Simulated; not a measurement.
Starting structure for a constructed model of the (100) surface of alpha tin, top plane replaced by P dimers, 2x1 (bottom of the slab: dihydride, held).

```xyz
20
Lattice="9.4144 0.0000 0.0000 0.0000 4.7072 0.0000 0.0000 0.0000 28.5000" Properties=species:S:1:pos:R:3 pbc="T T T"
Sn     2.3536     0.0000     9.3459
Sn     7.0608     0.0000     9.3459
Sn     2.3536     2.3536    11.0102
Sn     7.0608     2.3536    11.0102
Sn     0.0000     2.3536    12.6744
Sn     4.7072     2.3536    12.6744
Sn     0.0000     0.0000    14.3387
Sn     4.7072     0.0000    14.3387
Sn     2.3536     0.0000    16.0029
Sn     7.0608     0.0000    16.0029
Sn     2.3536     2.3536    17.6671
Sn     7.0608     2.3536    17.6671
Sn     0.0000     2.3536    19.3314
Sn     4.7072     2.3536    19.3314
P      1.2408     0.0000    20.2808
P      3.4664     0.0000    19.4774
H      3.7057     0.0000     8.2192
H      1.0015     0.0000     8.2192
H      8.4128     0.0000     8.2192
H      5.7087     0.0000     8.2192
```

Calculation: PBE (plane waves to 420 eV, PAW).

Set-up: 20 atoms, 12.1 Å thick at the start with caps and adatoms (thin: gaps and levels are the slab's own); mesh 3x6x1; 0.025 eV smearing; dipole correction on; 8 atoms held, the rest relaxed; start symmetry kept, larger cells not searched; no spin (no spin-polarised run to compare, though such a face may carry moments), no spin-orbit, no U. Held atoms (counted from 1): 1, 2, 3, 4, 17, 18, 19, 20.

Question: Which atoms move most when this structure relaxes, how far, and what energy is gained?

Answer: the energy falls by 1.03 eV. It is one candidate, not shown to be the stable structure of the face. Moves over a fifth of the largest (Å, atoms counted from 1):

| atom | Δx | Δy | Δz |
|---|---|---|---|
| P16 | -0.04 | 0.00 | 0.94 |
| Sn11 | 0.00 | 0.00 | -0.40 |
| Sn13 | 0.36 | 0.00 | -0.04 |
| Sn14 | -0.35 | 0.00 | -0.04 |
| Sn12 | 0.00 | 0.00 | 0.32 |
| Sn9 | 0.00 | 0.00 | -0.28 |
| Sn10 | 0.00 | 0.00 | 0.21 |

Path of the relaxation:

| step | E − E_final (eV) | largest force component (eV/Å) |
|---|---|---|
| 1 | 1.034 | 1.254 |
| 3 | 0.407 | 1.420 |
| 4 | 0.293 | 0.578 |
| 6 | 0.068 | 0.432 |
| 7 | 0.012 | 0.314 |
| 9 | 0.000 | 0.025 |
| 10 | 0.000 | 0.024 |
| 12 | 0.000 | 0.011 |
